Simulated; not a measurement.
A thermal frame of MoSi2 (C11b type), cell Si36Mo18, started from the crystal [in the run: it stayed crystalline; mean temperature 302 K (target 300 K); density 6.16 g/cm³], from MD with PBE at 300 K. Computed with r2SCAN (plane waves, PAW).

```yaml
plane_wave_cutoff: 500 eV
k-points: 2x2x2 mesh shifted by half a step
Fermi-Dirac width: 0.086 eV
spin: not polarised; no spin-orbit coupling
```

A check of the k-sampling: on the last frame of the same run a denser mesh moved the PBE forces by 0.044 eV/Å rms, the static pressure by 0.13 GPa and the free energy by 3 meV/atom.

```yaml
crystal:
  lattice:
    - [9.68170, 0.00000, 0.00000]
    - [0.00000, 9.68285, 0.00000]
    - [0.00000, 0.00000, 7.87995]
  atoms:
    - { symbol: Si, position: [0.17975, 0.16820, 0.15655] }
    - { symbol: Si, position: [0.01450, 0.00134, 0.32028] }
    - { symbol: Si, position: [0.01489, 0.00218, 0.64350] }
    - { symbol: Si, position: [0.18188, 0.16682, 0.82012] }
    - { symbol: Mo, position: [0.01256, 0.01527, 0.97814] }
    - { symbol: Mo, position: [0.17574, 0.17617, 0.49073] }
    - { symbol: Si, position: [0.17528, 0.49947, 0.14637] }
    - { symbol: Si, position: [0.01402, 0.33166, 0.32616] }
    - { symbol: Si, position: [0.00773, 0.33439, 0.64803] }
    - { symbol: Si, position: [0.17291, 0.51045, 0.81436] }
    - { symbol: Mo, position: [0.01301, 0.33999, 0.97929] }
    - { symbol: Mo, position: [0.17466, 0.50105, 0.48454] }
    - { symbol: Si, position: [0.16916, 0.83308, 0.14363] }
    - { symbol: Si, position: [0.00656, 0.67489, 0.32654] }
    - { symbol: Si, position: [0.01142, 0.67588, 0.64531] }
    - { symbol: Si, position: [0.17893, 0.83580, 0.82956] }
    - { symbol: Mo, position: [0.00600, 0.68255, 0.97825] }
    - { symbol: Mo, position: [0.17740, 0.84291, 0.48389] }
    - { symbol: Si, position: [0.50647, 0.17781, 0.14696] }
    - { symbol: Si, position: [0.33637, 0.01583, 0.33346] }
    - { symbol: Si, position: [0.34493, 0.99504, 0.65753] }
    - { symbol: Si, position: [0.51024, 0.16943, 0.81770] }
    - { symbol: Mo, position: [0.34366, 0.00801, 0.97996] }
    - { symbol: Mo, position: [0.51121, 0.17409, 0.48838] }
    - { symbol: Si, position: [0.50505, 0.50143, 0.16163] }
    - { symbol: Si, position: [0.34417, 0.34489, 0.32183] }
    - { symbol: Si, position: [0.35232, 0.33740, 0.64534] }
    - { symbol: Si, position: [0.50910, 0.50947, 0.81064] }
    - { symbol: Mo, position: [0.35300, 0.34431, 0.98551] }
    - { symbol: Mo, position: [0.51245, 0.50802, 0.47820] }
    - { symbol: Si, position: [0.51499, 0.84325, 0.14244] }
    - { symbol: Si, position: [0.34145, 0.67052, 0.32270] }
    - { symbol: Si, position: [0.32955, 0.67287, 0.64601] }
    - { symbol: Si, position: [0.51105, 0.83522, 0.82328] }
    - { symbol: Mo, position: [0.33669, 0.67341, 0.98324] }
    - { symbol: Mo, position: [0.50502, 0.83818, 0.47728] }
    - { symbol: Si, position: [0.83894, 0.18164, 0.13813] }
    - { symbol: Si, position: [0.67927, 0.00661, 0.31753] }
    - { symbol: Si, position: [0.68001, 0.99485, 0.65175] }
    - { symbol: Si, position: [0.86084, 0.17016, 0.81162] }
    - { symbol: Mo, position: [0.67254, 0.00554, 0.98840] }
    - { symbol: Mo, position: [0.84190, 0.17419, 0.48639] }
    - { symbol: Si, position: [0.84467, 0.49973, 0.14408] }
    - { symbol: Si, position: [0.69204, 0.33230, 0.31932] }
    - { symbol: Si, position: [0.67276, 0.33656, 0.65190] }
    - { symbol: Si, position: [0.83951, 0.50454, 0.81659] }
    - { symbol: Mo, position: [0.68193, 0.34475, 0.98374] }
    - { symbol: Mo, position: [0.84483, 0.50808, 0.48523] }
    - { symbol: Si, position: [0.84528, 0.83953, 0.14785] }
    - { symbol: Si, position: [0.66679, 0.67118, 0.31966] }
    - { symbol: Si, position: [0.67802, 0.67383, 0.65090] }
    - { symbol: Si, position: [0.85549, 0.84360, 0.82571] }
    - { symbol: Mo, position: [0.67436, 0.67094, 0.98618] }
    - { symbol: Mo, position: [0.84488, 0.84180, 0.48135] }
```

Problem. Give the forces on atoms 2, 4, 6, 7, 11, 16, 18, 19, 23, 25, 33, 38, 45, 49, 52, 54 (eV/Å), the static pressure (no kinetic part).

Solution. 
```json
[
 {"atom": "Si2", "Fx Fy Fz": "-0.546 0.701 -0.185"},
 {"atom": "Si4", "Fx Fy Fz": "0.011 0.857 0.016"},
 {"atom": "Mo6", "Fx Fy Fz": "0.461 -0.697 -0.680"},
 {"atom": "Si7", "Fx Fy Fz": "0.060 0.433 -0.072"},
 {"atom": "Mo11", "Fx Fy Fz": "0.170 0.261 0.553"},
 {"atom": "Si16", "Fx Fy Fz": "-0.209 0.654 -0.883"},
 {"atom": "Mo18", "Fx Fy Fz": "-0.419 -0.652 -0.078"},
 {"atom": "Si19", "Fx Fy Fz": "0.412 -0.272 0.192"},
 {"atom": "Mo23", "Fx Fy Fz": "-0.138 -0.187 0.931"},
 {"atom": "Si25", "Fx Fy Fz": "0.844 0.350 -1.524"},
 {"atom": "Si33", "Fx Fy Fz": "1.218 -0.086 0.074"},
 {"atom": "Si38", "Fx Fy Fz": "-0.325 0.044 0.250"},
 {"atom": "Si45", "Fx Fy Fz": "0.454 0.104 -0.285"},
 {"atom": "Si49", "Fx Fy Fz": "-0.489 0.059 0.043"},
 {"atom": "Si52", "Fx Fy Fz": "-1.269 -0.019 -0.565"},
 {"atom": "Mo54", "Fx Fy Fz": "-0.194 -0.113 0.328"}
]
```
static pressure (no kinetic part): -3.62 GPa
